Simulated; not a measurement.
Migration barriers of dopant-vacancy pairs in metallic hosts: PBE bands (plane waves to 420 eV, PAW, climbing-image NEB) beside r2SCAN single points (500 eV) at the PBE geometries. Forward barriers of single hops from the lowest site run, static nuclei, no finite-size correction. The rows are a random draw from the bands that converged and passed our checks of state and shape. Saddle orders were checked for a part of the study's bands only and are not shown. Vacancies start on their lattice site; split forms were not set up. Spin-orbit coupling is left out. Barriers are for the meshes listed and not converged in k-points: in row 1 the PBE band's mesh puts the end 0.17 eV over the start, against 0.12 eV on the densest mesh.

```csv
Defect,Route,"Hop (Å), direction in the unit cell","End over start, densest mesh run (eV)",Cell and PBE mesh,r2SCAN k-points,PBE (eV)
"Si-vacancy pair (Si on W, W vacant) in bcc W, charge 0",a nearby W jumps into the vacancy (Si-vacancy distance between ideal sites 2.76 → 3.18 Å),"2.70 along (0.49, 0.49, -0.48)",0.12,"36 sites, 2×2×3 shifted",same mesh,1.58
"Hf-vacancy pair (Hf on Ru, Ru vacant) in hcp Ru, charge 0",Hf changes places with the vacancy (Hf-vacancy distance between ideal sites 2.66 Å throughout),"2.24 along (-0.58, -0.29, 0.42)",0.00,"36 sites, 2×2×2 shifted along c",same mesh,0.70
"Sn-vacancy pair (Sn on Ru, Ru vacant) in hcp Ru, charge 0",Sn changes places with the vacancy (Sn-vacancy distance between ideal sites 2.66 Å throughout),"2.29 along (-0.58, -0.29, 0.43)",0.00,"36 sites, 2×2×2 shifted along c",same mesh,0.72
"Ge-vacancy pair (Ge on Cu, Cu vacant) in fcc Cu, charge 0",Ge changes places with the vacancy (Ge-vacancy distance between ideal sites 2.57 Å throughout),"2.39 along (0.00, 0.47, 0.47)",0.00,"32 sites, 2×2×2 shifted",same mesh,0.46
"Sc-vacancy pair (Sc on Cu, Cu vacant) in fcc Cu, charge 0",Sc changes places with the vacancy (Sc-vacancy distance between ideal sites 2.57 Å throughout),"1.93 along (0.00, 0.38, 0.38)",0.00,"32 sites, 2×2×2 shifted",same mesh,0.31
"Si-vacancy pair (Si on Nb, Nb vacant) in bcc Nb, charge 0",Si changes places with the vacancy (Si-vacancy distance between ideal sites 2.87 Å throughout),"2.60 along (0.46, 0.46, 0.44)",0.00,"36 sites, 2×2×3 shifted",same mesh,0.58
"Zn-vacancy pair (Zn on W, W vacant) in bcc W, charge 0",Zn changes places with the vacancy (Zn-vacancy distance between ideal sites 2.76 Å throughout),"2.28 along (0.41, 0.41, 0.41)",0.00,"36 sites, 2×2×3 shifted",same mesh,0.36
"Ta-vacancy pair (Ta on Mo, Mo vacant) in bcc Mo, charge 0",Ta changes places with the vacancy (Ta-vacancy distance between ideal sites 2.74 Å throughout),"2.57 along (0.47, 0.47, 0.47)",0.00,"36 sites, 2×2×3 shifted",same mesh,1.24
```

Question: What does r2SCAN give for each row, and how does it differ from PBE over these rows?

Answer: In the order of the rows: 1.80, 0.73, 0.73, 0.49, 0.31, 0.71, 0.41, 1.33 eV. Against PBE it lies higher or, to two decimals, level in every row. The mean difference is +0.07 eV (median +0.04) and the mean size 0.07 eV; the largest, +0.22 eV, is in row 1.
